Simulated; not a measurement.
Consider Mo3Te4 (space group R-3, No. 148; a = 10.106 Å, c = 11.727 Å (hexagonal axes)). Axes: x lies along a and z along c of the hexagonal cell.

Method: PBEsol (PAW, no SOC).

Strains are applied to the cell and any free atomic positions relax; under biaxial strain the out-of-plane vector relaxes too.

One change was made to it. Results:

The pressure (mean of the normal stresses, compression positive) goes from zero to -0.3 GPa; the energy rises by 0.6 meV/atom; the shortest interatomic distance hardly moves (2.671 Å against 2.672 Å); the band gap remains zero.

**Question.** Which change produced these results?
A) biaxial strain +4.50 %, plane normal [001], relaxed out of plane
B) uniaxial strain ε_xx = +2.15 %
C) biaxial strain +0.87 %, plane normal [001], relaxed out of plane

**Answer.** C, biaxial strain +0.87 %, plane normal [001], relaxed out of plane. For comparison, the energy relative to the base in the other runs: biaxial strain +4.50 %, plane normal [001], relaxed out of plane gives +12 meV/atom; uniaxial strain ε_xx = +2.15 % gives +2.4 meV/atom.

With Te present, leaving out spin-orbit coupling can shift the bands. Whether these cells are dynamically stable was not tested. The final runs are not spin-polarised. The zero gap is as expected: Mo3Te4 is a Chevrel phase and a metal.
